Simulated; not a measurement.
# By hand: energy of one form of HgTe over another

We look at the energy of one form of HgTe over another. The value is E(A) − E(B), in meV per atom.

A: HgTe (P3₂21), 6 atoms in the cell; this is a cell whose start was taken from, or built on, an entry of a structure database, and that this text hasn't matched to a measured one.
```
HgTe
1.0
    4.52129     0.00000     0.00000
   -2.26064     3.91555     0.00000
    0.00000     0.00000    10.25360
Hg Te
3 3
Direct
  0.65160   0.65160   0.00000
  0.34840   0.00000   0.66667
  0.00000   0.34840   0.33333
  0.54400   0.54400   0.50000
  0.45600   0.00000   0.16667
  0.00000   0.45600   0.83333
```

B: HgTe (zinc blende, F-43m), 2 atoms in the cell. Conventional cell: a = b = c = 6.546 Å, α = β = γ = 90.00°.

The program with PAW potentials; structures come from PBE+D3(BJ) relaxations, nuclei static, no net charge. The program runs with its default PAW set. Other levels take these structures. The lattices are those relaxed with PBE+D3(BJ), so at other levels the solids can be strained, which adds to the spread. A dispersion term (D3(BJ), or D4 for r2SCAN) was computed beside these levels and is taken off wherever the name lacks it. Spin-orbit coupling is left out.

Total energies of the cells in eV, at zero smearing width. They compare only within one column; the weights balance every element.

```json
[
 {"cell": "A: HgTe (P3₂21)", "atoms": "6", "weight": "+1", "r2SCAN": "-62468.85192", "RPBE": "-62451.10241"},
 {"cell": "B: HgTe (zinc blende)", "atoms": "2", "weight": "−3", "r2SCAN": "-20823.04269", "RPBE": "-20817.22862"}
]
```

r2SCAN: (-62468.85192) − 3 × (-20823.04269) = 0.276 eV; dividing by 6 atoms gives 46 meV/atom.

RPBE: (-62451.10241) − 3 × (-20817.22862) = 0.583 eV; dividing by 6 atoms gives 97 meV/atom.

What follows from the r2SCAN value: Against the thermal energy at 300 K, k_BT = 25.9 meV, the difference of 46.0 meV per atom is 1.8 k_BT. To turn the order at 1000 K, where k_BT = 86.2 meV, the higher one would need 0.53 k_B per atom more entropy.
